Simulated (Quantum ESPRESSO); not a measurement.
# A self-consistent single point of a (001) slab of Ta2H (cut from a parent of space group no. 21; 3 atoms in the cell) with Quantum ESPRESSO

Level of theory: LDA (PZ), GBRV 1.5 ultrasoft (LDA) pseudopotentials (plane waves; Quantum ESPRESSO 7.5).

The input file:

```fortran
&CONTROL
   calculation = 'scf'
   prefix = 'Ta2H'
   outdir = './tmp/'
   pseudo_dir = './'
   tprnfor = .true.
   tstress = .true.
/
&SYSTEM
   ibrav = 9
   celldm(1) = 6.5350378887
   celldm(2) = 1.378365366574
   celldm(3) = 4.780130088661
   nat = 3
   ntyp = 2
   ecutwfc = 40
   ecutrho = 320
   occupations = 'smearing'
   smearing = 'fd'
   degauss = 0.0073499
/
&ELECTRONS
   conv_thr = 1e-10
   mixing_beta = 0.3
   mixing_mode = 'local-TF'
/
ATOMIC_SPECIES
H      1.0080  h_lda_v1.4.uspp.F.UPF
Ta   180.9479  ta_lda_v1.uspp.F.UPF
ATOMIC_POSITIONS {crystal}
H     0.0000000000    0.0000000000    0.5000000000
Ta    0.5000000000    0.0000000000    0.5765430000
Ta    0.0000000000   -0.5000000000    0.4234570000
K_POINTS {automatic}
9 9 1  0 0 0
```

Output (repeated stretches shortened):

```
     G-vector sticks info
     --------------------
     sticks:   dense  smooth     PW     G-vecs:    dense   smooth      PW
     Sum         747     375    125                88871    31395    5783

     bravais-lattice index     =            9
     lattice parameter (alat)  =       6.5350  a.u.
     unit-cell volume          =     919.4294 (a.u.)^3
     number of atoms/cell      =            3
     number of atomic types    =            2
     number of electrons       =        27.00
     number of Kohn-Sham states=           18
     kinetic-energy cutoff     =      40.0000  Ry
     charge density cutoff     =     320.0000  Ry
     scf convergence threshold =      1.0E-10
     mixing beta               =       0.3000
     number of iterations used =            8  local-TF  mixing
     Exchange-correlation= SLA  PZ   NOGX NOGC
                           (   1   1   0   0   0   0   0)

     crystal axes: (cart. coord. in units of alat)
               a(1) = (   0.500000   0.689183   0.000000 )
               a(2) = (  -0.500000   0.689183   0.000000 )
               a(3) = (   0.000000   0.000000   4.780130 )

     reciprocal axes: (cart. coord. in units 2 pi/alat)
               b(1) = (  1.000000  0.725497 -0.000000 )
               b(2) = ( -1.000000  0.725497  0.000000 )
               b(3) = (  0.000000 -0.000000  0.209199 )

     ./h_lda_v1.4.uspp.F.UPF
     Pseudo is Ultrasoft, Zval =  1.0
     Using radial grid of  615 points,  2 beta functions with:
     Q(r) pseudized with  8 coefficients,  rinner =    0.700

     ./ta_lda_v1.uspp.F.UPF
     Pseudo is Ultrasoft + core correction, Zval = 13.0
     Using radial grid of  921 points,  7 beta functions with:
     Q(r) pseudized with  6 coefficients,  rinner =    1.300   1.300   1.300
                                                       1.300   1.300   1.300
                                                       1.300

     atomic species   valence    mass     pseudopotential
     H                 1.00     1.00800     H ( 1.00)
     Ta               13.00   180.94790     Ta( 1.00)

      4 Sym. Ops. (no inversion) found

   Cartesian axes

     site n.     atom                  positions (alat units)
         1        H      tau(   1) = (   0.0000000   0.0000000   2.3900650  )
         2        Ta     tau(   2) = (   0.2500000   0.3445913   2.7559505  )
         3        Ta     tau(   3) = (   0.2500000  -0.3445913   2.0241795  )

     number of k points=    25  Fermi-Dirac smearing, width (Ry)=  0.0073
                       cart. coord. in units 2pi/alat
        k(    1) = (   0.0000000   0.0000000   0.0000000), wk =   0.0246914
        k(    2) = (  -0.1111111   0.0806108   0.0000000), wk =   0.0987654
        k(    3) = (  -0.2222222   0.1612216   0.0000000), wk =   0.0987654
   [... 22 lines left out ...]

     Dense  grid:    88871 G-vectors     FFT dimensions: (  32,  32, 180)

     Smooth grid:    31395 G-vectors     FFT dimensions: (  24,  24, 125)

     Initial potential from superposition of free atoms

     starting charge      26.9982, renormalised to      27.0000

     negative rho (up, down):  1.857E-01 0.000E+00

     Self-consistent Calculation

     iteration #  1     ecut=    40.00 Ry     beta= 0.30
     Davidson diagonalization with overlap
     ethr =  1.00E-02,  avg # of iterations =  2.0

     negative rho (up, down):  1.865E-01 0.000E+00

     total energy              =    -284.82369043 Ry
     estimated scf accuracy    <       0.41476998 Ry

     iteration #  2     ecut=    40.00 Ry     beta= 0.30
     Davidson diagonalization with overlap
     ethr =  1.54E-03,  avg # of iterations =  1.0

     negative rho (up, down):  1.906E-01 0.000E+00

     total energy              =    -284.68787732 Ry
     estimated scf accuracy    <       0.29660882 Ry

     iteration #  3     ecut=    40.00 Ry     beta= 0.30
     Davidson diagonalization with overlap
     ethr =  1.10E-03,  avg # of iterations =  2.2

     negative rho (up, down):  1.902E-01 0.000E+00

     total energy              =    -284.74962376 Ry
     estimated scf accuracy    <       0.04387405 Ry

   [... 11 blocks of this kind left out ...]

     iteration # 15     ecut=    40.00 Ry     beta= 0.30
     Davidson diagonalization with overlap
     ethr =  5.69E-12,  avg # of iterations =  3.2

     negative rho (up, down):  1.926E-01 0.000E+00

     total energy              =    -284.75841653 Ry
     estimated scf accuracy    <          2.0E-10 Ry

     iteration # 16     ecut=    40.00 Ry     beta= 0.30
     Davidson diagonalization with overlap
     ethr =  7.57E-13,  avg # of iterations =  2.8

     negative rho (up, down):  1.926E-01 0.000E+00

     End of self-consistent calculation

          k = 0.0000 0.0000 0.0000 (  3905 PWs)   bands (ev):

   -66.4110 -66.3860 -33.2108 -32.8589 -32.5458 -32.4534 -32.3462 -32.3436
    -7.3490  -3.1774  -0.9175   0.8938   0.9283   1.1550   1.6689   2.9469
     4.3489   4.3604

          k =-0.1111 0.0806 0.0000 (  3952 PWs)   bands (ev):

   -66.4059 -66.3824 -33.1945 -32.8652 -32.5830 -32.4966 -32.3966 -32.3640
    -7.1167  -2.8073  -0.8770   0.8484   0.9905   1.0577   1.7394   3.0564
     4.0824   4.2468

   [... 23 blocks of this kind left out ...]

     the Fermi energy is     1.6872 ev

!    total energy              =    -284.75841653 Ry
     estimated scf accuracy    <          2.3E-11 Ry
     smearing contrib. (-TS)   =      -0.00684653 Ry
     internal energy E=F+TS    =    -284.75157000 Ry

     The total energy is F=E-TS. E is the sum of the following terms:
     one-electron contribution =    -888.94169348 Ry
     hartree contribution      =     440.84078362 Ry
     xc contribution           =     -84.37214292 Ry
     ewald contribution        =     247.72148278 Ry

     convergence has been achieved in  16 iterations

     negative rho (up, down):  1.926E-01 0.000E+00

     Forces acting on atoms (cartesian axes, Ry/au):

     atom    1 type  1   force =     0.00000000    0.00000000    0.00000000
     atom    2 type  2   force =     0.00000000    0.00000000   -0.05288441
     atom    3 type  2   force =     0.00000000    0.00000000    0.05288441

     Total force =     0.074790     Total SCF correction =     0.000019

     negative rho (up, down):  1.926E-01 0.000E+00
          total   stress  (Ry/bohr**3)                   (kbar)     P=      -76.57
  -0.00063324   0.00000000   0.00000000          -93.15        0.00        0.00
   0.00000000  -0.00061787   0.00000000            0.00      -90.89        0.00
   0.00000000   0.00000000  -0.00031035            0.00        0.00      -45.65

   JOB DONE.
```

The run converged in 16 iterations.

The starting cell comes from a database of computed structures (which also holds hypothetical and non-ambient phases and stackings), without a prior relaxation at this level. The slab is cut from that crystal, and its faces are unrelaxed. Its lattice was rescaled by up to half a per cent. Spin polarisation is off. Forces in this geometry exceed 1 eV/Å.

Cost on one core of a shared machine: roughly 90 s.
